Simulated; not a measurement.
CsCl-type CoAl: band gap by level of theory

No measured value is used here.

```tsv
level (code)	value (eV)	cell (Å³/atom)
LDA	0.00	11.71
PBE	0.00	11.71
PBEsol-D3(BJ)	0.00	10.91
r²SCAN	0.00	11.71
PBE0-D3(BJ)	0.00	10.69
r²SCANh	0.00	11.09
Hartree–Fock	?	11.51
```

**Question.** Complete the blanks.

**Answer.** 
- Hartree–Fock, value (eV): 3.05 (indirect)

Computed values are for a static lattice. A gap of zero means that the bands touch or overlap; how far they overlap is not shown. The crystal itself was run without spin with LDA, PBE, PBEsol-D3(BJ), r²SCAN, PBE0-D3(BJ), r²SCANh, Hartree–Fock; a magnetic state was not tried in these runs. PBE0-D3(BJ), r²SCANh, Hartree–Fock: the run has no spin polarisation, so it can have missed a magnetic state. CoAl is a metal, so the Hartree–Fock gap is a failure of that level and not a property of the crystal. Values are at the level's own equilibrium cell; LDA, PBE and r²SCAN are instead at one published cell. Cutoffs and k meshes differ between the levels. The program's density-functional and Hartree–Fock values are scalar-relativistic unless marked +SOC, with PAW data made under PBE.
